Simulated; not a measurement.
## Ladder of methods for the magnetic moment of B20 (FeSi-type) MnSi

Reference value: 0.4 μB (measured, temperature not stated, ordered moment per Mn, long-wavelength helimagnet; as tabulated in Jeong and Pickett (2004), arXiv:cond-mat/0403442).

| level (code) | value (μB) | cell (Å³/atom) |
|---|---|---|
| LDA | [?] | 10.85 |
| BLYP | [?] | 11.85 |
| PBE | 0.98 | 11.52 |
| PBEsol | 0.90 | 11.17 |
| RPBE | 1.02 | 11.85 |
| r²SCAN | 2.19 | 11.83 |
| HSE06 | 1.16 | 11.17 |
| PBE0 | 1.16 | 11.14 |

Question: Some entries are withheld; supply them.

Answer: 
- LDA, value (μB): 0.64
- BLYP, value (μB): 0.99

Differences against the reference: LDA +0.24 μB, BLYP +0.59 μB, PBE +0.58 μB, PBEsol +0.50 μB, RPBE +0.62 μB, r²SCAN +1.79 μB, HSE06 +0.76 μB, PBE0 +0.76 μB.

The best agreement in this table is that of LDA (+0.24 μB), but at its own cell of 10.85 Å³/atom, well below the measured 11.85, and compression lowers the moment of this itinerant magnet. r²SCAN (+1.79 μB) lies farthest from it. All 8 levels lie above the reference. r²SCAN is known to overestimate the moments of itinerant magnets, and static calculations leave out the spin fluctuations that lower the moment of MnSi.

Computed moments are spin moments: for ferromagnetic elements the cell's total per atom, else within a sphere about the site; measured ones can hold an orbital part. All runs started from parallel moments of 1.2 μB per Mn. Other magnetic orders and starting moments were not compared, so another state may lie lower, above all under the hybrids. Spin-polarised runs: LDA (parallel moments), BLYP (parallel moments), PBE (parallel moments), PBEsol (parallel moments), RPBE (parallel moments), r²SCAN (parallel moments), HSE06 (parallel moments), PBE0 (parallel moments). Values are at the level's own relaxed cell; BLYP at the measured cell (atoms relaxed with PBEsol); RPBE at the measured cell (atoms relaxed with PBEsol). Cutoffs and k meshes differ between the levels. The program's density-functional and Hartree–Fock values are scalar-relativistic unless marked +SOC, with PAW data made under PBE.

Differences are worked out from the printed values.
